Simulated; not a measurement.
**NaF: response to strain**

The reference is NaF in the rock salt structure (space group Fm-3m, No. 225; a = 4.701 Å). Axes: x, y, z lie along the cube axes.

Strains are applied to the cell and any free atomic positions relax.

All numbers come from plane-wave PAW DFT at the PBE level (unnamed code 420 eV), no SOC.

Notes on the quantities. energy relative to the base: free energy F.

```csv
case,band gap,energy relative to the base,shortest interatomic distance,electron mass
base,6.09 eV,0 meV/atom,2.351 Å,0.56 mₑ (at Γ)
uniaxial strain ε_zz = −3.00 %,6.24 eV,+3.8 meV/atom,2.280 Å,0.56 mₑ (at Γ)
uniaxial strain ε_zz = −1.50 %,6.16 eV,+0.9 meV/atom,2.315 Å,0.56 mₑ (at Γ)
uniaxial strain ε_zz = −1.00 %,6.14 eV,+0.4 meV/atom,2.327 Å,0.56 mₑ (at Γ)
uniaxial strain ε_zz = +0.50 %,6.06 eV,+0.1 meV/atom,2.351 Å,0.57 mₑ (at Γ)
uniaxial strain ε_zz = +1.00 %,6.04 eV,+0.4 meV/atom,2.351 Å,0.57 mₑ (at Γ)
uniaxial strain ε_zz = +1.50 %,(withheld),(withheld),2.351 Å,0.57 mₑ (at Γ)
uniaxial strain ε_zz = +2.00 %,5.98 eV,+1.3 meV/atom,2.351 Å,0.57 mₑ (at Γ)
uniaxial strain ε_zz = +2.50 %,5.96 eV,+2.0 meV/atom,2.351 Å,0.57 mₑ (at Γ)
uniaxial strain ε_zz = +3.00 %,5.93 eV,+2.9 meV/atom,2.351 Å,0.57 mₑ (at Γ)
```

Task: Fill in the withheld entries from the trend.

Result: 
- uniaxial strain ε_zz = +1.50 %, band gap: 6.01 eV
- uniaxial strain ε_zz = +1.50 %, energy relative to the base: +0.8 meV/atom

Masses are band curvatures over ±0.01 Å⁻¹ around the edge. Semilocal Kohn–Sham gaps tend to fall short of experiment. No phonon test of stability was made.
